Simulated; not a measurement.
Start of a relaxation of Pb(S,Se,Te) alloy cell Pb8SSe4Te3 (rock salt start), prepared with a machine-learned potential:

```yaml
crystal:
  lattice:
    - [-0.00055, 6.31726, 6.31662]
    - [6.31726, -0.00055, 6.31662]
    - [6.31742, 6.31742, -0.00072]
  atoms:
    - { symbol: Pb, position: [0.01087, 0.01087, 0.00305] }
    - { symbol: Pb, position: [0.00000, 0.00000, 0.48629] }
    - { symbol: Pb, position: [0.00375, 0.48257, 0.99624] }
    - { symbol: Pb, position: [0.01743, 0.49625, 0.50376] }
    - { symbol: Pb, position: [0.48257, 0.00375, 0.99624] }
    - { symbol: Pb, position: [0.49625, 0.01743, 0.50376] }
    - { symbol: Pb, position: [0.50000, 0.50000, 0.01371] }
    - { symbol: Pb, position: [0.48913, 0.48913, 0.49695] }
    - { symbol: Se, position: [0.25000, 0.25000, 0.25000] }
    - { symbol: S, position: [0.25000, 0.25000, 0.75000] }
    - { symbol: Se, position: [0.25000, 0.75000, 0.25000] }
    - { symbol: Te, position: [0.25000, 0.75000, 0.75000] }
    - { symbol: Se, position: [0.75000, 0.25000, 0.25000] }
    - { symbol: Te, position: [0.75000, 0.25000, 0.75000] }
    - { symbol: Te, position: [0.75000, 0.75000, 0.25000] }
    - { symbol: Se, position: [0.75000, 0.75000, 0.75000] }
```

Computed with PBE (plane waves to 420 eV, PAW). Scalar-relativistic, without spin–orbit coupling. Its k-point mesh 4×4×4, Fermi–Dirac width 0.01 eV.

Held fixed: nothing of the cell; free forces relaxed under 0.03 eV/Å.

Q: What does it relax into, and how much energy is released?

A: The energy falls by 0.031 eV, and the end has space group C2/m, which the start had and the run cannot lower.

```yaml
crystal:
  lattice:
    - [-0.00281, 6.32283, 6.32280]
    - [6.32283, -0.00281, 6.32280]
    - [6.32231, 6.32231, -0.00229]
  atoms:
    - { symbol: Pb, position: [0.00888, 0.00888, 0.00185] }
    - { symbol: Pb, position: [0.00001, 0.00001, 0.48937] }
    - { symbol: Pb, position: [0.00327, 0.48642, 0.99674] }
    - { symbol: Pb, position: [0.01358, 0.49673, 0.50326] }
    - { symbol: Pb, position: [0.48642, 0.00327, 0.99674] }
    - { symbol: Pb, position: [0.49673, 0.01358, 0.50326] }
    - { symbol: Pb, position: [0.49999, 0.49999, 0.01063] }
    - { symbol: Pb, position: [0.49112, 0.49112, 0.49815] }
    - { symbol: Se, position: [0.25000, 0.25000, 0.25000] }
    - { symbol: S, position: [0.25000, 0.25000, 0.75000] }
    - { symbol: Se, position: [0.25000, 0.75000, 0.25000] }
    - { symbol: Te, position: [0.25000, 0.75000, 0.75000] }
    - { symbol: Se, position: [0.75000, 0.25000, 0.25000] }
    - { symbol: Te, position: [0.75000, 0.25000, 0.75000] }
    - { symbol: Te, position: [0.75000, 0.75000, 0.25000] }
    - { symbol: Se, position: [0.75000, 0.75000, 0.75000] }
```
